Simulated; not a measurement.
Starting structure for a constructed model of the (100) surface of fcc Cu, c(2x2) layer of Ga, one a cell, on the site that continues the host's stacking (bottom of the slab: a bare face, its two planes held).

```yaml
crystal:
  lattice:
    - [2.56680, 2.56680, 0.00000]
    - [-2.56680, 2.56680, 0.00000]
    - [0.00000, 0.00000, 27.50000]
  atoms:
    - { symbol: Cu, position: [0.50000, 0.00000, 0.29964] }
    - { symbol: Cu, position: [0.00000, 0.50000, 0.29964] }
    - { symbol: Cu, position: [0.00000, 0.00000, 0.36564] }
    - { symbol: Cu, position: [0.50000, 0.50000, 0.36564] }
    - { symbol: Cu, position: [0.50000, 0.00000, 0.43164] }
    - { symbol: Cu, position: [0.00000, 0.50000, 0.43164] }
    - { symbol: Cu, position: [0.00000, 0.00000, 0.49764] }
    - { symbol: Cu, position: [0.50000, 0.50000, 0.49764] }
    - { symbol: Cu, position: [0.50000, 0.00000, 0.56364] }
    - { symbol: Cu, position: [0.00000, 0.50000, 0.56364] }
    - { symbol: Cu, position: [0.00000, 0.00000, 0.62964] }
    - { symbol: Cu, position: [0.50000, 0.50000, 0.62964] }
    - { symbol: Ga, position: [0.50000, 0.00000, 0.70036] }
```

Computed with PBE (plane waves to 420 eV, PAW).

Model: 13-atom slab, 11.0 Å thick at the start, 10x10x1 mesh, Fermi-Dirac 0.1 eV, dipole correction, 4 atoms held, the rest relaxed; symmetry of the start imposed; no spin, no spin-orbit, no U. Held atoms (counted from 1): 1, 2, 3, 4.

### Question
Which atoms move most when this structure relaxes, how far, and what energy is gained?

### Answer
the energy falls by 0.037 eV. It is one candidate, not shown to be the stable structure of the face. Moves over a fifth of the largest (Å, atoms counted from 1):

```json
[
 {"atom": "Ga13", "Δx": "0.00", "Δy": "0.00", "Δz": "-0.16"}
]
```

Path of the relaxation:

```json
[
 {"step": "1", "E − E_final (eV)": "0.037", "largest force component (eV/Å)": "0.420"},
 {"step": "2", "E − E_final (eV)": "0.014", "largest force component (eV/Å)": "0.265"},
 {"step": "3", "E − E_final (eV)": "0.000", "largest force component (eV/Å)": "0.048"},
 {"step": "4", "E − E_final (eV)": "0.000", "largest force component (eV/Å)": "0.018"}
]
```
